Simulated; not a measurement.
Electron-phonon data for In under load (space group P6_3/mmc)

Here is the system:

```
In
1.0
    3.22229     0.00000     0.00000
   -1.61115     2.79059     0.00000
    0.00000     0.00000     5.21604
In
2
Cartesian
  0.00000   1.86039   1.30401
  1.61115   0.93020   3.91203
```

Level of theory: PBEsol, DFPT electron-phonon coupling, linearised Boltzmann equation (plane waves, PAW, scalar-relativistic). Condition of this run: hydrostatic pressure 5 GPa (the target of the relaxation). Geometry: relaxed with this functional, without spin-orbit coupling, then loaded as said.

The resistivity at 300 K is 7.0 (x), 7.0 (y), 5.9 (z) μΩ·cm and the resistivity at 77 K is 1.59 (x), 1.59 (y), 1.34 (z) μΩ·cm. The electron mean free path at 300 K (weighted by the current that each state carries) comes out as 10.0 (x), 10.0 (y), 10.5 (z) nm, the resistivity times mean free path for one path shared by all states (from the Fermi surface's area) is 6.5 (x), 6.5 (y), 6.0 (z) ×10⁻¹⁶ Ω·m² and the electron-phonon coupling λ is 0.82. The transport coupling λ_tr is 0.73 (x), 0.73 (y), 0.68 (z) and the logarithmic mean phonon energy comes out as 6.3 meV. The density of states at the Fermi level is 0.44 states/(eV·spin·cell) and the drude plasma energy is 11.0 (x), 11.0 (y), 11.6 (z) eV. The Tc for μ* = 0.10 (anisotropic Eliashberg) comes out as 3.6 K and the Tc for μ* = 0.13 (anisotropic Eliashberg) is 2.8 K.

A metal at this level (no band gap). Only scattering by harmonic phonons is included (no impurities, grain boundaries, electron-electron scattering or thermal expansion). Spin-orbit coupling is left out. The self-energy correction of the phonons between q points moved λ by about 3 %. The squared frequency of the phonon mode least converged on the k mesh is uncertain by about 11 %. The run warned that the eigensolver left some states short of its tolerance. Halving the electron mesh (32x32x16) moves the resistivity by up to 7 % at 300 K, the mean free path by up to 1 %, the coupling by up to 1 %, Tc by up to 2 %. Smearing 0.20 eV; phonons on a 5x5x3 q mesh, which this run doesn't test and which matters most at low temperature. Tc comes from the anisotropic Migdal-Eliashberg equations with μ*, a chosen number, referred to 8.8 meV.

In under load (space group P6_3/mmc) is not the form stable at room temperature and pressure; it is a metastable, high-pressure, high- or low-temperature or hypothetical form.
